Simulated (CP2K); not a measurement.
Input and output of a self-consistent single point for BaO (Fm-3m, 2 atoms in the cell) (CP2K).

Method of the run: PBEsol, GPW, DZVP-MOLOPT-SR-GTH basis, GTH-PBE potentials (GTH_POTENTIALS) (CP2K).

```yaml
crystal:
  lattice:
    - [3.91737, 0.00000, 0.00000]
    - [1.95869, 3.39254, 0.00000]
    - [1.95869, 1.13085, 3.19852]
  atoms:
    - { symbol: Ba, position: [0.00000, 0.00000, 0.00000] }
    - { symbol: O, position: [0.50000, 0.50000, 0.50000] }
```

Reference input (self-consistent single point, DFT PBE, GPW, DZVP-MOLOPT-SR-GTH basis, GTH-PBE potentials (GTH_POTENTIALS)): CUTOFF = 500 Ry; REL_CUTOFF = 50 Ry; SMEAR/METHOD = FERMI_DIRAC; ELECTRONIC_TEMPERATURE = 116.05 K; KPOINTS/SCHEME = MONKHORST-PACK 8 8 8; GAMMA_CENTERED = T; XC_FUNCTIONAL = PBE; Ba/BASIS_SET = DZVP-MOLOPT-SR-GTH-q10; Ba/POTENTIAL = GTH-PBE-q10; O/BASIS_SET = DZVP-MOLOPT-SR-GTH-q6; O/POTENTIAL = GTH-PBE-q6; METHOD = GPW. This run's input differs from it in these lines:

```diff
@@ -44,3 +44,6 @@
     &XC
-      &XC_FUNCTIONAL PBE
+      &XC_FUNCTIONAL
+        &PBE
+          PARAMETRIZATION PBESOL
+        &END PBE
       &END XC_FUNCTIONAL
```

Log, with long lists cut:

```
 SCF WAVEFUNCTION OPTIMIZATION

  Step     Update method      Time    Convergence         Total energy    Change
     1 NoMix/Diag. 0.30E+00      -     1.58929537       -41.7955239312 -4.18E+01
     2 Broy./Diag. 0.30E+00      -     0.17709083       -39.8101247698  1.99E+00
     3 Broy./Diag. 0.30E+00      -     0.28914449       -41.0501258487 -1.24E+00
     4 Broy./Diag. 0.30E+00      -     0.08359668       -41.6302673667 -5.80E-01
     5 Broy./Diag. 0.30E+00      -     0.17086120       -41.1113643784  5.19E-01
     6 Broy./Diag. 0.30E+00      -     0.05698298       -41.5924962390 -4.81E-01
   [... 6 lines left out ...]
    13 Broy./Diag. 0.30E+00      -     0.00009230       -41.5147379880  1.88E-05
    14 Broy./Diag. 0.30E+00      -     0.00000337       -41.5146338327  1.04E-04
    15 Broy./Diag. 0.30E+00      -     0.00001145       -41.5146603566 -2.65E-05
    16 Broy./Diag. 0.30E+00      -     0.00000054       -41.5146648152 -4.46E-06
  *** SCF run converged in    16 steps ***

  Overlap energy of the core charge distribution:               0.00000000000000
  Self energy of the core charge distribution:                -93.76598333342075
  Core Hamiltonian energy:                                     21.96341501716345
  Hartree energy:                                              37.50421605043054
  Exchange-correlation energy:                                 -7.21631254940436
  Electronic entropic energy:                                  -0.00000000000000
  Fermi energy:                                                 0.31574742949464

  Total energy:                                               -41.51466481523111
  Total energy (extrapolated to T->0):                        -41.51466481523111

                     Mulliken Population Analysis

   [... lines left out ...]

 STRESS| Analytical stress tensor [bar]
 STRESS|                        x                   y                   z
 STRESS|      x        7.82900247391E+03   8.60475074799E+00   6.08447656775E+00
 STRESS|      y        8.60475074799E+00   7.81936235931E+03   3.45365499460E+00
 STRESS|      z        6.08447656775E+00   3.45365499460E+00   7.81687067512E+03
 STRESS| 1/3 Trace                                             7.82174516945E+03
```

The run converged in 16 iterations. Against the reference run the pressure goes from 3.64 to 0.78 GPa and the gap on the mesh goes from 2.178 to 2.102 eV.

The starting cell has typed, rounded lattice constants, without a prior relaxation at this level. Values carry the incompleteness of an atom-centred basis. The potentials were made for another functional than the one used.

Cost on one core of a shared machine: roughly 90 s.
